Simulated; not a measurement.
The starting structures come from a database of crystals and need not be the phases stable at ambient conditions.

By PBEsol, the system below comes out a metal.

Crystal: SrMoO$_{3}$ (Pm-3m, cubic perovskite, not sure to be the ambient phase, 5 atoms a cell, 13.6 Å³ an atom, -16 GPa at this level); planes in its conventional cell. Started ferromagnetic, the runs lost their moments, so the values are for the non-magnetic state. The negative pressure means that the cell is stretched.

All values below come from PBEsol (plane waves, PAW).

Ballistic conductance counts the channels of both spins, as a mean over 0.1 eV about the Fermi level; spin-orbit coupling is left out. The channels are counted on 24 × 24 wavevectors across the plane (24 × 16 for (110)), so differences of a few hundredths in G/A are not resolved.

| plane | area (Å²) | G/A (10¹⁵ S/m²) |
|---|---|---|
| (001) | 16.7 | 0.60 |
| (110) | 23.5 | (withheld) |
| (111) | 28.8 | (withheld) |

Q: What belongs in the gaps?

A: 
- (110), G/A (10¹⁵ S/m²): 0.70
- (111), G/A (10¹⁵ S/m²): 0.73
